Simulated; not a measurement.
Consider the energy change on adding H to slab B from H2 (gas). Reaction: cell B + 1/2 H2 (gas) → cell A. A negative value means that the right-hand side lies lower.

Cell A: a slab of Mg (hcp, P6₃/mmc) cut along (0001), 55 atoms, hexagonal cell of 9.58 Å (79.6 Å²), symmetry Cm, 13.8 Å thick under 16 Å of vacuum, in-plane vectors held at the crystal's; planes from bottom to top: Mg9 × 5 | LiMg8 | H; added, foreign or displaced atoms, above the top plane and within the planes: Li bound to 9 Mg at 3.06–3.31 Å, and H in a threefold hollow, bound to Li and two Mg of the top plane; against B it holds H more, on a cell with nine atoms a plane; spin state with PBE: run without spin, k-point mesh 5×5×1.
```xyz
55
Lattice="9.5849 0.0000 0.0000 -4.7925 8.3008 0.0000 0.0000 0.0000 30.0016" Properties=species:S:1:pos:R:3 pbc="T T T"
Mg     0.0016     1.8449     8.0072
Mg     1.5975     0.9194    10.6369
Mg    -0.0045     1.8428    13.2114
Mg     1.5975     0.9145    15.8114
Mg     0.0037     1.8425    18.3762
Li     1.5975     1.0389    21.0606
Mg    -1.5985     4.6109     8.0041
Mg    -0.0024     3.6911    10.6367
Mg    -1.5958     4.6119    13.2076
Mg    -0.0085     3.6940    15.7968
Mg    -1.6006     4.6148    18.3715
Mg     0.0187     3.6631    21.0174
Mg    -3.1950     7.3786     8.0072
Mg    -1.5950     6.4569    10.6351
Mg    -3.1950     7.3785    13.2144
Mg    -1.6044     6.4519    15.7850
Mg    -3.1950     7.3925    18.4252
Mg    -1.5876     6.4491    21.0016
Mg     3.1934     1.8449     8.0072
Mg     4.7955     0.9218    10.6352
Mg     3.1995     1.8428    13.2114
Mg     4.7942     0.9192    15.7851
Mg     3.1913     1.8425    18.3762
Mg     4.8150     0.9059    20.9368
Mg     1.5975     4.6114     8.0049
Mg     3.1974     3.6911    10.6367
Mg     1.5975     4.6136    13.2107
Mg     3.2035     3.6940    15.7968
Mg     1.5975     4.6111    18.3656
Mg     3.1763     3.6631    21.0174
Mg     0.0007     7.3774     8.0057
Mg     1.5975     6.4568    10.6365
Mg     0.0009     7.3779    13.2050
Mg     1.5975     6.4510    15.7836
Mg    -0.0086     7.3747    18.3377
Mg     1.5975     6.4716    20.9576
Mg     6.3900     1.8458     8.0038
Mg     7.9844     0.9218    10.6352
Mg     6.3900     1.8415    13.2035
Mg     7.9857     0.9192    15.7851
Mg     6.3900     1.8501    18.3295
Mg     7.9650     0.9059    20.9368
Mg     4.7935     4.6109     8.0041
Mg     6.3900     3.6847    10.6356
Mg     4.7908     4.6119    13.2076
Mg     6.3900     3.6924    15.7719
Mg     4.7956     4.6148    18.3715
Mg     6.3900     3.6656    21.0009
Mg     3.1943     7.3774     8.0057
Mg     4.7900     6.4569    10.6351
Mg     3.1941     7.3779    13.2050
Mg     4.7994     6.4519    15.7850
Mg     3.2036     7.3747    18.3377
Mg     4.7825     6.4491    21.0016
H      1.5975     2.7687    21.7821
```

Cell B: a slab of Mg (hcp, P6₃/mmc) cut along (0001), 54 atoms, hexagonal cell of 9.58 Å (79.6 Å²), symmetry P3m1, 13.0 Å thick under 16 Å of vacuum, in-plane vectors held at the crystal's; planes from bottom to top: Mg9 × 5 | LiMg8; added, foreign or displaced atoms, within the planes: Li bound to 9 Mg at 3.14–3.19 Å; spin state with PBE: run without spin, k-point mesh 5×5×1.
```xyz
54
Lattice="9.5849 0.0000 0.0000 -4.7925 8.3008 0.0000 0.0000 0.0000 28.9908" Properties=species:S:1:pos:R:3 pbc="T T T"
Mg     0.0018     1.8436     7.9981
Mg     1.5975     0.9223    10.6311
Mg    -0.0014     1.8454    13.2084
Mg     1.5975     0.9223    15.8021
Mg     0.0037     1.8425    18.3834
Li     1.5975     0.9223    20.9256
Mg    -1.5999     4.6102     7.9939
Mg    -0.0004     3.6899    10.6295
Mg    -1.5971     4.6118    13.2037
Mg    -0.0013     3.6910    15.7874
Mg    -1.5922     4.6146    18.3582
Mg    -0.0038     3.6836    20.9912
Mg    -3.1950     7.3806     7.9981
Mg    -1.5972     6.4555    10.6295
Mg    -3.1950     7.3769    13.2084
Mg    -1.5966     6.4542    15.7874
Mg    -3.1950     7.3828    18.3834
Mg    -1.6043     6.4557    20.9912
Mg     3.1932     1.8436     7.9981
Mg     4.7932     0.9224    10.6295
Mg     3.1964     1.8454    13.2084
Mg     4.7946     0.9226    15.7874
Mg     3.1912     1.8425    18.3834
Mg     4.7895     0.9284    20.9912
Mg     1.5975     4.6151     7.9950
Mg     3.1954     3.6899    10.6295
Mg     1.5975     4.6111    13.2056
Mg     3.1963     3.6910    15.7874
Mg     1.5975     4.6118    18.3599
Mg     3.1988     3.6836    20.9912
Mg     0.0030     7.3767     7.9950
Mg     1.5975     6.4562    10.6326
Mg    -0.0004     7.3787    13.2056
Mg     1.5975     6.4562    15.7813
Mg     0.0003     7.3783    18.3599
Mg     1.5975     6.4562    21.0029
Mg     6.3900     1.8474     7.9939
Mg     7.9867     0.9224    10.6295
Mg     6.3900     1.8441    13.2037
Mg     7.9853     0.9226    15.7874
Mg     6.3900     1.8385    18.3582
Mg     7.9904     0.9284    20.9912
Mg     4.7949     4.6102     7.9939
Mg     6.3900     3.6892    10.6317
Mg     4.7920     4.6118    13.2037
Mg     6.3900     3.6892    15.7807
Mg     4.7872     4.6146    18.3582
Mg     6.3900     3.6892    20.9973
Mg     3.1919     7.3767     7.9950
Mg     4.7921     6.4555    10.6295
Mg     3.1954     7.3787    13.2056
Mg     4.7916     6.4542    15.7874
Mg     3.1947     7.3783    18.3599
Mg     4.7993     6.4557    20.9912
```

Reference: an isolated H2 molecule (singlet) in a box of 11 × 11 × 13 Å.

All numbers come from an electronic-structure code, plane waves with PAW, its PAW set soft_1, cutoff 420 eV, 500 eV for r2SCAN. The structures are at rest with PBE, within the held lattices; other levels are single points on them. Neutral cells; Fermi-Dirac smearing of at most 0.10 eV in the solids, energies taken to zero width. The lattices are those relaxed with PBE, so at other levels the solids can be strained, which adds to the spread. Larger cells are relaxed from a start prepared with the learned potential CHGNet, on a coarser mesh till forces fall under 0.03 eV/Å, which some starts already meet. A dispersion term (D3(BJ), or D4 for r2SCAN) was computed beside these levels and is taken off wherever the name lacks it. Static lattices, no vibrational contributions. The structures are the rest points that the relaxations reached, not proven lowest. Values are for these cell sizes. Cell A has symmetry Cm and got no random move, so less symmetric positions, which may lie lower, weren't tried. Cell B has symmetry P3m1 and got no random move, so less symmetric positions, which may lie lower, weren't tried.

Levels: PBE, PBE+D3(BJ), RPBE, r2SCAN.

**Question.** At which levels does the right-hand side lie lower?

**Answer.** downhill: PBE (-0.14), PBE+D3(BJ) (-0.21), r2SCAN (-0.20); too close to call: RPBE (-0.05) (values in eV; within 0.05 eV of zero counts as too close to call). The levels span 0.16 eV, from PBE+D3(BJ) (-0.21) to RPBE (-0.05).
